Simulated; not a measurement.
Consider GaN in the zinc blende structure (space group F-43m, No. 216; a = 4.498 Å).

The other end (x = 1) is AlN in the zinc blende structure (space group F-43m, No. 216): 10.49 Å³/atom, gap 3.19 eV; this end may not be an ambient phase.

Level of theory: PBEsol, no spin-orbit coupling.

Before the change:

The electron mass is 0.15 mₑ (at Γ) and the gap character comes out as direct at Γ. The volume per atom is 11.38 Å³.

Perturbation: Al replaces 25.0 % of the Ga, ordered in a cell of 8 atoms (starting symmetry R3m) and fully relaxed.

Starting cell:

```yaml
crystal:
  lattice:
    - [-2.23429, 0.00000, -2.23429]
    - [-2.23429, 2.23429, 0.00000]
    - [4.46858, 6.70287, -6.70287]
  atoms:
    - { symbol: N, position: [0.93750, 0.93750, 0.18750] }
    - { symbol: N, position: [0.18750, 0.18750, 0.43750] }
    - { symbol: N, position: [0.43750, 0.43750, 0.68750] }
    - { symbol: N, position: [0.68750, 0.68750, 0.93750] }
    - { symbol: Ga, position: [0.00000, 0.00000, 0.00000] }
    - { symbol: Al, position: [0.25000, 0.25000, 0.25000] }
    - { symbol: Ga, position: [0.50000, 0.50000, 0.50000] }
    - { symbol: Ga, position: [0.75000, 0.75000, 0.75000] }
```

Task: Predict the new electron mass, mean first-shell distances, gap character and volume per atom.

Result: The electron mass becomes 0.20 mₑ along c, 0.19 mₑ across (at Γ) (base: 0.15 mₑ (at Γ)); the mean first-shell distances amounts to Ga–N 1.943 Å (end compound 1.948 Å), Al–N 1.910 Å (end compound 1.896 Å); the gap character (in this cell's own zone, which can be folded) is still direct at Γ; the volume per atom falls by 0.224 Å³ (11.38 Å³ → 11.15 Å³).

These are small ordered cells, not random alloys; other orderings at the same x differ. Masses are band curvatures over ±0.01 Å⁻¹ around the edge. Stability against distortions was not tested. This is not the structure that GaN has at room temperature and ambient pressure. This is not the structure that AlN has at room temperature and ambient pressure. k-point labels follow each cell's own Brillouin zone.
